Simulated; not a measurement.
**A computed series for C: pressure series**

Base system: C (space group P-3m1, No. 164; a = 2.455 Å, c = 24.125 Å; a cell from a computed database, its experimental status unchecked; an AB-stacked graphene bilayer with a wide vacuum gap along the Cartesian z axis, not a bulk crystal).

Cell and atoms are relaxed at each pressure.

Level of theory: r2SCAN+rVV10 (plane waves to 500 eV, PAW, spin-orbit coupling left out).

Notes on the quantities. enthalpy: H = E + PV relative to the base's energy.

```csv
change,enthalpy,shortest interatomic distance
base,–,1.418 Å
pressure 0.3 GPa,-0.02 eV/atom,1.417 Å
pressure 0.7 GPa,+0.01 eV/atom,1.417 Å
pressure 1.5 GPa,+0.05 eV/atom,1.416 Å
pressure 3 GPa,+0.13 eV/atom,1.414 Å
pressure 5 GPa,+0.23 eV/atom,1.412 Å
pressure 7.5 GPa,+0.35 eV/atom,1.410 Å
pressure 10 GPa,+0.47 eV/atom,1.407 Å
```

The k-mesh is 15 × 15 × 2 in every row, which is coarse along z for the short cells under pressure. From pressure 0.3 GPa on, the axis ratios lie over 15 % from the base's, so the cell there is far from its starting form. Load acts through the strain it causes; cell and atoms are relaxed under it. No phonon test of stability was made. Competing high-pressure phases were not computed. Between 0 GPa and pressure 0.3 GPa the vacuum gap closes and the bilayers stack into bulk AB graphite (P6_3/mmc), which all rows from 0.3 GPa on describe. The enthalpies there thus include the binding gained between bilayers, and are not those of a bilayer under load.

The program is a code for electronic structure.
